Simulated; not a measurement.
# Convergence study of the plane-wave cutoff for PtS2 (P3m1, 3 atoms in the cell)

```xyz
3
Lattice="1.7611 -3.0504 0.0000 1.7611 3.0504 0.0000 0.0000 0.0000 5.0148" Properties=species:S:1:pos:R:3 pbc="T T T"
Pt     0.0000     0.0000     0.0500
S      1.7611     1.0168     1.1534
S      1.7611    -1.0168     3.8614
```

Level of theory: PBE (plane waves, PAW).

Base settings: basis.ecutwfc = 420 eV; kpoints.mp_grid.grid = 8 8 5; hamiltonian.xc = pbe; hamiltonian.pseudopotentials = {kind: paw} (the program's default PAW files); scf.occupations.method = fermi_dirac; scf.occupations.width = 0.05 eV.

The second cell is the first with its lattice scaled by 0.98.

The mesh stays at the base's, so the ladder's end is converged at best in this setting alone.

The first pressure column holds the program's estimate of the finite-basis (Pulay) stress, which hides part of the cutoff error; the other is without it.

Only quantities that move along the ladder and can be compared are tabulated.

The count of work is k-points × plane waves × bands × iterations; it is no time. 

The starting cell has typed, rounded lattice constants, without a prior relaxation at this level. Its lattice was rescaled by up to half a per cent. One atom was moved a little off its site on purpose. In the base run, with a pressure of about 13 GPa the cell is away from its equilibrium volume at this level. In the base run, forces exceed 1 eV/Å.

```tsv
basis.ecutwfc	free energy less the last step's (meV/atom)	energy of the compressed cell less the first (meV/atom)	pressure (GPa)	pressure without the Pulay estimate (GPa)	largest difference of a force vector from the last step's (eV/Å)	count of work / last
145 eV	21930.77	31.29	16.51	-550.33	1.809	0.056
170 eV	10012.02	170.70	16.08	-312.01	0.281	0.076
190 eV	5114.50	140.24	11.72	-183.96	0.322	0.076
210 eV	2616.79	86.46	8.86	-103.59	0.288	0.093
230 eV	1288.79	106.47	11.99	-52.53	0.104	0.11
250 eV	596.56	123.99	13.91	-21.41	0.096	0.11
295 eV	82.83	131.69	13.93	6.89	0.054	0.13
335 eV	11.06	128.97	13.48	12.38	0.010	0.17
380 eV	2.23	128.51	13.41	13.32	0.002	0.20
420 eV	1.46	128.42	13.40	13.36	0.001	0.23
460 eV	0.94	128.38	13.39	13.36	0.001	0.27
505 eV	0.51	128.38	13.39	13.37	0.001	0.31
565 eV	0.27	128.37	13.39	13.38	0.000	0.42
630 eV	0.16	128.36	13.39	13.38	0.000	0.49
735 eV	0.07	128.35	13.39	13.38	0.000	0.62
840 eV	0.03	128.35	13.39	13.38	0.000	0.76
1010 eV	0.00	128.34	13.39	13.39	0.000	1.0
```

Coarsest basis.ecutwfc that holds the energy of the compressed cell less the first within 0.2 meV/atom of the last step, with all finer ones: 380 eV, at 0.20 of the last step's count of work; the step before is off by 0.63 meV/atom.

Coarsest basis.ecutwfc that holds the pressure without the Pulay estimate within 0.1 GPa of the last step, with all finer ones: 380 eV, at 0.20 of the last step's count of work; the step before is off by 1.0 GPa.

Coarsest basis.ecutwfc that holds the free energy within 5 meV/atom of the last step, with all finer ones: 380 eV, at 0.20 of the last step's count of work; the step before is off by 11 meV/atom.

The energy difference between the two cells stays within 1 meV/atom of the last step's from 335 eV on, the total only from 460 eV on: much of the error is common to both cells and cancels.

At the lowest cutoff the pressure without the Pulay estimate lies 564 GPa under the last step's, the usual sign of Pulay stress in an incomplete plane-wave basis.

Keys are those of the program.
